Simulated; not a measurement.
# SnTe, response to strain

Consider SnTe in the rock salt structure (space group Fm-3m, No. 225; a = 6.370 Å). Axes: x, y, z lie along the cube axes.

Strains are applied to the cell and any free atomic positions relax.

Calculations: Kohn–Sham DFT with the r2SCAN functional, run with PAW and 500 eV plane waves, spin-orbit coupling left out.

Task: Only one of these keeps a band gap. Which?
A. tensor shear ε_xy = +1.43 %
B. tensor shear ε_xy = +0.29 %
C. tensor shear ε_xy = +1.71 %
D. tensor shear ε_xy = +2.00 %
E. tensor shear ε_xy = +1.14 %

Result: B, tensor shear ε_xy = +0.29 %. Computed: tensor shear ε_xy = +0.29 %: 0.10 eV; tensor shear ε_xy = +1.71 %: zero; tensor shear ε_xy = +2.00 %: zero; tensor shear ε_xy = +1.43 %: zero; tensor shear ε_xy = +1.14 %: zero

Spin-orbit coupling, missing from the scalar runs, can matter with Te. Whether these cells are dynamically stable was not tested. All final runs are without spin polarisation. A zero or small gap of SnTe can be the functional's error rather than a property of the material.
